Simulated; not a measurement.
Antifluorite Na2O, treated with r²SCAN (PAW).

Settings: plane-wave cutoff 560 eV, 10×10×10 k mesh, Fermi–Dirac smearing 0.01 eV, scalar-relativistic PAW data made under PBE.

The cell is scaled about its equilibrium volume:

```
V (Å³/atom)  P (GPa)  direct gap at Γ (eV)  smallest gap on the k mesh (eV)
-----------  -------  --------------------  -------------------------------
13.016          3.72                 2.895                            2.883
13.293          2.35                 2.802                            2.793
13.569          1.11                 2.714                            2.705
13.846          0.00                 2.630                            2.622
14.123         -0.99                 2.550                            2.542
14.400         -1.89                 2.472                            2.466
14.677         -2.70                 2.398                            2.392
```

A straight line through the gaps at Γ against ln V gives a volume deformation potential dE_g(Γ)/d ln V of -4.1 eV: the gap at Γ widens under compression.
